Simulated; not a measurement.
**cubic LaNiO3 (1 1 0) on monoclinic HfO2 (1 0 0) (film strained to the substrate, faces as cut)**

A periodic stack without vacuum, cubic LaNiO3 (1 1 0) on monoclinic HfO2 (1 0 0) (film strained to the substrate, faces as cut): substrate slab O60Hf24, film La16Ni16O40, surface cells [[0, -1], [3, -1]] and [[0, -1], [4, -1]], film strained by -1.3 and +1.9 %, faces O/O and LaNiO/LaNiO as cut (like faces can put a slab off its formula).

The start was prepared with a machine-learned potential, and the result is one local minimum, with the in-plane cell held and forces under 0.04 eV/Å; the film can end far from its bulk form.

Method: PBE (plane waves to 420 eV, PAW). Scalar-relativistic, without spin–orbit coupling; the runs are not spin-polarised; PBE gaps are too small against experiment. Its k-point mesh 5×2×1, Fermi–Dirac width 0.05 eV.

- interface area = 83.7 Å²
- period = 21.88 Å
- gaps between the outermost planes at the two interfaces = 0.69 and 0.44 Å
- La–O contacts across the interfaces within 1.22 times the sum of covalent radii = 34, mean 2.64 Å
- Hf–La contacts across the interfaces within 1.22 times the sum of covalent radii = 21, mean 3.88 Å
- Ni–O contacts across the interfaces within 1.22 times the sum of covalent radii = 17, mean 1.89 Å
- Hf–Ni contacts across the interfaces within 1.22 times the sum of covalent radii = 11, mean 3.45 Å

```yaml
crystal:
  lattice:
    - [5.35063, -0.00016, -0.17143]
    - [5.35064, 15.63587, -0.20637]
    - [1.94072, 2.55239, 21.82518]
  atoms:
    - { symbol: O, position: [0.52557, 0.02526, 0.08059] }
    - { symbol: O, position: [0.01643, 0.38999, 0.06728] }
    - { symbol: O, position: [0.75109, 0.70778, 0.06868] }
    - { symbol: O, position: [0.79289, 0.28561, 0.04003] }
    - { symbol: O, position: [0.47238, 0.63165, 0.02513] }
    - { symbol: O, position: [0.22556, 0.92090, 0.03262] }
    - { symbol: O, position: [0.42397, 0.17348, 0.02207] }
    - { symbol: O, position: [0.99723, 0.55774, 0.02888] }
    - { symbol: O, position: [0.75513, 0.87676, 0.02016] }
    - { symbol: O, position: [0.00326, 0.09940, 0.03995] }
    - { symbol: O, position: [0.46888, 0.44402, 0.06780] }
    - { symbol: O, position: [0.17865, 0.76975, 0.06896] }
    - { symbol: Hf, position: [0.45402, 0.14073, 0.11558] }
    - { symbol: Hf, position: [0.10890, 0.47740, 0.11237] }
    - { symbol: Hf, position: [0.81868, 0.80720, 0.11065] }
    - { symbol: Hf, position: [0.90889, 0.15404, 0.21614] }
    - { symbol: Hf, position: [0.57504, 0.48753, 0.22059] }
    - { symbol: Hf, position: [0.26421, 0.82094, 0.21476] }
    - { symbol: Hf, position: [0.26258, 0.29239, 0.22004] }
    - { symbol: Hf, position: [0.94569, 0.62502, 0.21722] }
    - { symbol: Hf, position: [0.63494, 0.96135, 0.21087] }
    - { symbol: Hf, position: [0.18398, 0.99570, 0.10360] }
    - { symbol: Hf, position: [0.73448, 0.34208, 0.11892] }
    - { symbol: Hf, position: [0.43556, 0.66734, 0.11539] }
    - { symbol: O, position: [0.54296, 0.01941, 0.29138] }
    - { symbol: O, position: [0.20413, 0.34838, 0.30337] }
    - { symbol: O, position: [0.87348, 0.68554, 0.29471] }
    - { symbol: O, position: [0.97398, 0.24556, 0.26706] }
    - { symbol: O, position: [0.65683, 0.57575, 0.26663] }
    - { symbol: O, position: [0.34017, 0.91097, 0.25909] }
    - { symbol: O, position: [0.53241, 0.18894, 0.26517] }
    - { symbol: O, position: [0.20921, 0.52189, 0.26814] }
    - { symbol: O, position: [0.89059, 0.85803, 0.26101] }
    - { symbol: O, position: [0.97799, 0.07190, 0.29364] }
    - { symbol: O, position: [0.64952, 0.40628, 0.30119] }
    - { symbol: O, position: [0.32935, 0.73693, 0.29395] }
    - { symbol: O, position: [0.10958, 0.23120, 0.15384] }
    - { symbol: O, position: [0.78003, 0.56259, 0.15522] }
    - { symbol: O, position: [0.48722, 0.89160, 0.15243] }
    - { symbol: O, position: [0.26388, 0.06713, 0.17566] }
    - { symbol: O, position: [0.91058, 0.39906, 0.18014] }
    - { symbol: O, position: [0.60057, 0.72994, 0.17382] }
    - { symbol: O, position: [0.77956, 0.06634, 0.16883] }
    - { symbol: O, position: [0.40876, 0.39468, 0.18161] }
    - { symbol: O, position: [0.10047, 0.72536, 0.17863] }
    - { symbol: O, position: [0.59535, 0.23711, 0.15186] }
    - { symbol: O, position: [0.27630, 0.56819, 0.15315] }
    - { symbol: O, position: [0.97912, 0.90202, 0.14831] }
    - { symbol: Hf, position: [0.59609, 0.10402, 0.34552] }
    - { symbol: Hf, position: [0.28163, 0.43800, 0.34918] }
    - { symbol: Hf, position: [0.95451, 0.77487, 0.34180] }
    - { symbol: Hf, position: [0.02267, 0.10337, 0.45131] }
    - { symbol: Hf, position: [0.73980, 0.45893, 0.45281] }
    - { symbol: Hf, position: [0.39612, 0.78558, 0.44662] }
    - { symbol: Hf, position: [0.44008, 0.24808, 0.44511] }
    - { symbol: Hf, position: [0.10558, 0.59690, 0.45075] }
    - { symbol: Hf, position: [0.76892, 0.91822, 0.44541] }
    - { symbol: Hf, position: [0.25547, 0.96681, 0.33905] }
    - { symbol: Hf, position: [0.91216, 0.29997, 0.34928] }
    - { symbol: Hf, position: [0.59568, 0.63544, 0.34531] }
    - { symbol: O, position: [0.73728, 0.95364, 0.54007] }
    - { symbol: O, position: [0.45998, 0.24014, 0.53817] }
    - { symbol: O, position: [0.05904, 0.66239, 0.53016] }
    - { symbol: O, position: [0.01029, 0.19018, 0.51590] }
    - { symbol: O, position: [0.79438, 0.56284, 0.48666] }
    - { symbol: O, position: [0.49435, 0.86841, 0.49093] }
    - { symbol: O, position: [0.62666, 0.11994, 0.47496] }
    - { symbol: O, position: [0.36161, 0.48069, 0.50632] }
    - { symbol: O, position: [0.03061, 0.81835, 0.48660] }
    - { symbol: O, position: [0.16031, 0.00747, 0.52097] }
    - { symbol: O, position: [0.83384, 0.42617, 0.54437] }
    - { symbol: O, position: [0.51300, 0.70779, 0.53274] }
    - { symbol: O, position: [0.23982, 0.19524, 0.39118] }
    - { symbol: O, position: [0.94576, 0.52689, 0.38367] }
    - { symbol: O, position: [0.61327, 0.86326, 0.37842] }
    - { symbol: O, position: [0.38617, 0.02950, 0.40392] }
    - { symbol: O, position: [0.07460, 0.35996, 0.42042] }
    - { symbol: O, position: [0.75920, 0.69856, 0.40656] }
    - { symbol: O, position: [0.90916, 0.01782, 0.40100] }
    - { symbol: O, position: [0.58315, 0.35374, 0.41434] }
    - { symbol: O, position: [0.26078, 0.69143, 0.40527] }
    - { symbol: O, position: [0.75037, 0.19991, 0.38173] }
    - { symbol: O, position: [0.43671, 0.53196, 0.39140] }
    - { symbol: O, position: [0.11576, 0.86475, 0.37736] }
    - { symbol: La, position: [0.40103, 0.07952, 0.57607] }
    - { symbol: La, position: [0.14000, 0.31583, 0.60126] }
    - { symbol: La, position: [0.86631, 0.56667, 0.59146] }
    - { symbol: La, position: [0.66278, 0.81776, 0.58664] }
    - { symbol: Ni, position: [0.00721, 0.95619, 0.58825] }
    - { symbol: Ni, position: [0.76611, 0.19958, 0.58800] }
    - { symbol: Ni, position: [0.52016, 0.44411, 0.58896] }
    - { symbol: Ni, position: [0.26914, 0.68758, 0.58665] }
    - { symbol: O, position: [0.83368, 0.07579, 0.60225] }
    - { symbol: O, position: [0.65780, 0.31817, 0.60573] }
    - { symbol: O, position: [0.40246, 0.56389, 0.60310] }
    - { symbol: O, position: [0.16254, 0.82848, 0.60207] }
    - { symbol: La, position: [0.90445, 0.05193, 0.71216] }
    - { symbol: La, position: [0.63109, 0.30061, 0.71843] }
    - { symbol: La, position: [0.37275, 0.55375, 0.71599] }
    - { symbol: La, position: [0.13554, 0.79946, 0.71490] }
    - { symbol: Ni, position: [0.51901, 0.92902, 0.71367] }
    - { symbol: Ni, position: [0.26988, 0.17325, 0.71546] }
    - { symbol: Ni, position: [0.00123, 0.42884, 0.71550] }
    - { symbol: Ni, position: [0.75032, 0.67935, 0.71516] }
    - { symbol: O, position: [0.29001, 0.96072, 0.64309] }
    - { symbol: O, position: [0.06573, 0.17540, 0.64411] }
    - { symbol: O, position: [0.70771, 0.43867, 0.66682] }
    - { symbol: O, position: [0.53559, 0.67444, 0.65192] }
    - { symbol: O, position: [0.82071, 0.93179, 0.66372] }
    - { symbol: O, position: [0.54815, 0.19235, 0.66205] }
    - { symbol: O, position: [0.21484, 0.43742, 0.64058] }
    - { symbol: O, position: [0.02145, 0.69169, 0.65782] }
    - { symbol: O, position: [0.42385, 0.04970, 0.72580] }
    - { symbol: O, position: [0.10515, 0.30203, 0.71545] }
    - { symbol: O, position: [0.90633, 0.55294, 0.72086] }
    - { symbol: O, position: [0.59271, 0.80471, 0.70915] }
    - { symbol: La, position: [0.35089, 0.03276, 0.84245] }
    - { symbol: La, position: [0.11552, 0.28332, 0.83355] }
    - { symbol: La, position: [0.85800, 0.53875, 0.83692] }
    - { symbol: La, position: [0.61875, 0.78319, 0.84248] }
    - { symbol: Ni, position: [0.98088, 0.91057, 0.84004] }
    - { symbol: Ni, position: [0.73609, 0.15443, 0.84002] }
    - { symbol: Ni, position: [0.49421, 0.41360, 0.84074] }
    - { symbol: Ni, position: [0.24529, 0.65910, 0.84406] }
    - { symbol: O, position: [0.77607, 0.89387, 0.77757] }
    - { symbol: O, position: [0.47590, 0.18392, 0.77954] }
    - { symbol: O, position: [0.28939, 0.40855, 0.77016] }
    - { symbol: O, position: [0.95185, 0.67981, 0.78799] }
    - { symbol: O, position: [0.25237, 0.92256, 0.77974] }
    - { symbol: O, position: [0.00103, 0.16439, 0.77676] }
    - { symbol: O, position: [0.77447, 0.42630, 0.78730] }
    - { symbol: O, position: [0.47457, 0.66070, 0.77219] }
    - { symbol: O, position: [0.82702, 0.03418, 0.82933] }
    - { symbol: O, position: [0.64881, 0.28458, 0.83975] }
    - { symbol: O, position: [0.31825, 0.53702, 0.83745] }
    - { symbol: O, position: [0.15935, 0.78318, 0.84564] }
    - { symbol: La, position: [0.82740, 0.01831, 0.97852] }
    - { symbol: La, position: [0.60051, 0.26352, 0.95360] }
    - { symbol: La, position: [0.39765, 0.52654, 0.97018] }
    - { symbol: La, position: [0.11706, 0.77745, 0.96507] }
    - { symbol: Ni, position: [0.47336, 0.89993, 0.96828] }
    - { symbol: Ni, position: [0.21202, 0.14022, 0.96762] }
    - { symbol: Ni, position: [0.01694, 0.33653, 0.00008] }
    - { symbol: Ni, position: [0.77017, 0.66240, 0.99525] }
    - { symbol: O, position: [0.17392, 0.91658, 0.91215] }
    - { symbol: O, position: [0.96059, 0.12962, 0.91063] }
    - { symbol: O, position: [0.68588, 0.41580, 0.90719] }
    - { symbol: O, position: [0.53232, 0.63777, 0.89396] }
    - { symbol: O, position: [0.70090, 0.89582, 0.89433] }
    - { symbol: O, position: [0.44439, 0.15768, 0.89729] }
    - { symbol: O, position: [0.20822, 0.39648, 0.89042] }
    - { symbol: O, position: [0.01934, 0.65368, 0.92162] }
    - { symbol: O, position: [0.40100, 0.02023, 0.95398] }
    - { symbol: O, position: [0.06112, 0.26181, 0.94454] }
    - { symbol: O, position: [0.19628, 0.40510, 0.95563] }
    - { symbol: O, position: [0.57315, 0.77362, 0.95721] }
```
